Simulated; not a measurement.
Take CdTe in the zinc blende structure (space group F-43m, No. 216; a = 6.489 Å) as the base. Axes: x, y, z lie along the cube axes.

All numbers come from PBEsol, no spin-orbit coupling.

Now apply this change: every lattice vector is shortened by 0.50 %; the atoms relax in the strained cell.

**Question.** Predict the stress tensor and what it implies for the stiffness.

**Answer.** Stress of the strained cell less that of the base (GPa, compression positive):
```
   0.65    0.00    0.00
   0.00    0.65    0.00
   0.00    0.00    0.65
```

Then B = −ΔP/(ΔV/V₀) with ΔV/V₀ = -0.0149 gives secant stiffness values (nonlinear terms included at this strain): B ≈ 43 GPa.

No phonon test of stability was made.
